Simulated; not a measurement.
Start of a relaxation of (GaSb)1/(InAs)5 zinc blende (001) superlattice on InP:

```xyz
12
Lattice="4.2147 0.0000 0.0000 0.0000 4.2147 0.0000 0.0000 0.0000 19.0649" Properties=species:S:1:pos:R:3 pbc="T T T"
Ga     0.0000     0.0000     0.0000
Sb     2.1074     0.0000     1.5994
In     2.1074     2.1074     3.1923
As     0.0000     2.1074     4.7790
In     0.0000     0.0000     6.3656
As     2.1074     0.0000     7.9522
In     2.1074     2.1074     9.5388
As     0.0000     2.1074    11.1254
In     0.0000     0.0000    12.7120
As     2.1074     0.0000    14.2987
In     2.1074     2.1074    15.8853
As     0.0000     2.1074    17.4719
```

The numbers are results of PBE (plane waves to 420 eV, PAW), not measurements. Spin–orbit coupling is left out. Its k-point mesh 7×7×2, Fermi–Dirac width 0.01 eV.

Held fixed: cell quantities a, b, angles; free forces relaxed under 0.02 eV/Å.

Task: What does it relax into, and how much energy is released?

Result: The energy falls by 0.303 eV, and the end has space group Pmm2, which the start had and the run cannot lower.

```xyz
12
Lattice="4.2147 0.0000 0.0000 0.0000 4.2147 0.0000 0.0000 0.0000 19.2734" Properties=species:S:1:pos:R:3 pbc="T T T"
Ga     0.0000     0.0000    -0.1717
Sb     2.1074     0.0000     1.4219
In     2.1074     2.1074     3.2619
As     0.0000     2.1074     4.8610
In     0.0000     0.0000     6.4714
As     2.1074     0.0000     8.0733
In     2.1074     2.1074     9.6800
As     0.0000     2.1074    11.2826
In     0.0000     0.0000    12.8880
As     2.1074     0.0000    14.4915
In     2.1074     2.1074    16.0948
As     0.0000     2.1074    17.7136
```
